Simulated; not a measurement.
## Effect of Te on a Se site, symmetric start on ZnSe

Start from a 16-atom supercell of ZnSe in the zinc blende structure (space group F-43m, No. 216; a = 5.6335 Å) at its relaxed geometry.

Modification: a neutral Te on a Se site, symmetric start, atoms relaxed at fixed cell.

Level of theory: PBEsol, PAW, cutoff 420 eV, scalar-relativistic without spin-orbit coupling. Settings: 4×4×4 k-points, 0.01 eV Fermi–Dirac smearing.

```yaml
pressure: 2.0 GPa (base 0.0 GPa)
energy_gained_by_relaxation: 0.21 eV
largest_displacement_of_a_host_atom_from_its_site_in_the_perfect_cell: 0.10 Å
mean_distance_from_the_defect_site_to_its_nearest_host_atoms: 254 pm (base 244 pm)
```

Cost of the whole job for the changed cell (relaxation, final SCF and bands): very roughly 4 core-minutes.

Other magnetic orders, which the real material may have, were not ruled out. In so small a cell the defect repeats every few ångströms: this is an ordered compound, not a dilute defect. The defect started on the symmetric site and kept its symmetry, so it may sit on a saddle. Seeded moments were not kept for Te on a Se site. The defect cell is spin-polarised and ends with 0.0 μB.
